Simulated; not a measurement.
The parent structure is TaC in the rock salt structure (space group Fm-3m, No. 225; a = 4.4759 Å).

Level of theory: PBE, no spin-orbit coupling, earlier PAW set.

One change was made to it. Results:

The density drops by 6.57 g/cm³ (14.29 g/cm³ → 7.72 g/cm³); the shortest interatomic distance increases by 0.005 Å, from 2.238 Å to 2.243 Å.

Task: Name the change that was made.
A) Ta → W
B) Ta → Nb
C) C → Si

Result: B, Ta → Nb. For comparison, the density in the other runs: C → Si gives 10.16 g/cm³; Ta → W gives 15.48 g/cm³.

Stability against distortions was not tested. As relaxed here, TaSi is a hypothetical phase, not in the database extracts checked. For WC in this form, whether it has been made was not checked. The final runs are not spin-polarised. An odd electron count without spin: NbC, TaC and TaSi.
